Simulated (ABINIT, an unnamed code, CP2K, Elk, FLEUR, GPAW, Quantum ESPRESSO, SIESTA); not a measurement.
# Code comparison for GaN (F-43m, 2 atoms in the cell)

Self-consistent single point, at a second geometry (lattice scaled by 0.98). First geometry:

```
GaN
1.0
    0.00000     2.27806     2.27806
    2.27806     0.00000     2.27806
    2.27806     2.27806     0.00000
Ga N
1 1
Direct
  0.00000   0.00000   0.00000
  0.75000   0.75000   0.75000
```

Shared settings, as the unnamed code writes them: kpoints.mp_grid.grid = 6 6 6; scf.occupations.method = fixed. Potentials and cutoffs stand in the table.

| code | model | ΔF from the first geometry (meV/atom) | pressure (GPa) | gap on the mesh (eV) | cutoff |
|---|---|---|---|---|---|
| SIESTA | GGA PBE, numerical atomic orbitals TZP, PseudoDojo PBE standard norm-conserving potentials (rewritten from UPF to PSML) | 28.2 | 12.97 | 1.983 | grid 400 Ry |
| Quantum ESPRESSO | PBE, PseudoDojo standard norm-conserving (PBE) pseudopotentials | 20.9 | 10.98 | 1.941 | 85 Ry |
| CP2K | PBE, GPW, DZVP-MOLOPT-SR-GTH basis, GTH-PBE potentials (GTH_POTENTIALS) | 30.3 | 13.39 | 1.893 | grid 600 Ry |
| ABINIT | PBE, PAW (JTH v2.0 PBE PAW) | 22.8 | 11.32 | 1.889 | 52 Ry |
| unnamed code | PBE, default PAW files | 20.0 | 10.25 | 1.893 | default |
| Elk | PBE, all-electron FP-LAPW, Elk's shipped species files, APW+lo basis with extra local orbitals | 21.2 | – | 1.907 | rgkmax 7.5 |
| FLEUR | PBE, all-electron FLAPW (FLEUR), scalar-relativistic valence | 22.4 | – | 1.890 | Kmax 4.8 1/bohr |
| GPAW | PBE, GPAW PAW datasets PBE (gpaw-data 1.0.1) | 54.9 | – | 2.025 | 900 eV |

For the unnamed code (by 0.5 GPa) the energy change implies a higher mean pressure, against the two pressures, than for the other programs: a sign of finite-basis (Pulay) stress.

A dash marks a value that a program does not give, or that is left out as unsure.

Gaps are read on the mesh.

The spread over the programs that give each value: ΔF from the first geometry within 34.9 meV/atom (set by GPAW's outlying value); pressure within 3.14 GPa; gap on the mesh within 0.136 eV.

SIESTA and CP2K use small atom-centred bases, whose incompleteness enters pressures, forces and empty levels differently from a plane-wave cutoff. Elk and FLEUR treat all electrons, but the usual bases taken here (sphere radii, linearisation, local orbitals, empty states) were not tested for convergence, so the values are no reference for the others. The unnamed code's pressure is given at a fixed set of plane waves, as the other plane-wave codes print theirs; with its correction for the finite basis it is 10.78 GPa (the shift of 0.53 GPa shows how far the cutoff is from converged). The pressure of GPAW is left out: its cutoff lies under the one at which its stress was checked. GPAW's ΔF of 54.9 meV/atom is far too large for the pressures that the other programs give over this compression, so it is to be read as a numerical artefact of these runs, not as a property of GaN or PBE; its gap, the highest of the table, is unsure too. In the pressure, SIESTA (by 1.99) and CP2K (by 2.41) lie more than 1 GPa from the median of the plane-wave programs.

The starting cell comes from a database of computed structures (which also holds hypothetical and non-ambient phases and stackings), without a prior relaxation at this level. Its lattice was rescaled by a random factor within 2.5 % of one. For this run, on top of that: lattice scaled by 0.98.

Keys are those of the unnamed code.
